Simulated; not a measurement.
Band offset of ZnSe/ZnTe (110) on ZnSe by the potential line-up, from a (110) superlattice of 7 layers of ZnSe and 7 of ZnTe (both in the zinc blende type), in-plane lattice that of ZnSe; the cell holds Zn14Se7Te7. The bulk edges of ZnTe are for the crystal under the same strain, strongly compressed in the plane and relaxed along the normal, so its gap here is not that of free ZnTe. Offsets are the edge of ZnTe less that of ZnSe.

Computed with PBE (plane waves to 420 eV, PAW). Scalar-relativistic, without spin–orbit coupling; with elements this heavy it can move edges by tenths of an eV. Its k-point mesh 6×4×1, Fermi–Dirac width 0.01 eV.

```json
[
 {"quantity (eV)": "valence edge over the bulk's mean potential (PBE)", "ZnSe": "1.369", "ZnTe": "1.698"},
 {"quantity (eV)": "conduction edge over the same (PBE)", "ZnSe": "2.522", "ZnTe": "2.284"}
]
```

In the superlattice the mean electrostatic potential energy in ZnTe lies +0.835 eV against that in ZnSe (PBE).

Question: Work out the offsets and the type of alignment.

Answer: Valence: 1.698 − (1.369) + (+0.835) = +1.164 eV. Conduction: 2.284 − (2.522) + (+0.835) = +0.597 eV. Taken literally, these PBE edges give type III (broken gap), but only just: the valence edge of ZnTe lies above the conduction edge of ZnSe by far less than the method can resolve. PBE makes the gap of ZnSe much too small; with its real, wider gap the junction is type II (staggered), with both edges higher in ZnTe.
